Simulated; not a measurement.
Consider Br vacancy in orthorhombic CsSnBr3, charge state +1. The step: one Br atom jumps into the vacancy from a nearby Br site; the atom moves 3.87 Å along (-0.08, 0.05, 0.46) of the unit cell; the moving atom starts with neighbours Sn at 2.79, Sn at 3.22 Å and ends with Sn at 2.89, Sn at 3.09 Å. A PBE band (plane-wave PAW, one k-point at (0.250, 0.250, 0.250), 80 host sites, 111 SCF runs with any check of the saddle's order, static, no finite-size correction) gives a forward barrier of 0.19 eV. The program found a first-order saddle point. The charge state is imposed; whether it is stable for some Fermi level was not computed. Forms of the defect that were not tried may lie lower.

Single points at the band's start and saddle point can refine it. Rough cost of one point, in units of the band's mean SCF on the same machine:

| Level | Cost of one point |
|---|---|
| PBE, a 2×2×2 k-point mesh shifted by half a step | about 5 |
| r2SCAN at 500 eV, one k-point at (0.250, 0.250, 0.250) | about 3 |

Question: Which of these move the barrier by more than 0.1 eV, and how far does each move it?

Answer: Not one does. PBE, a 2×2×2 k-point mesh shifted by half a step: +0.02 eV; r2SCAN at 500 eV, one k-point at (0.250, 0.250, 0.250): +0.04 eV. Each functional is compared with PBE at the same k-points.

The program is a first-principles code.
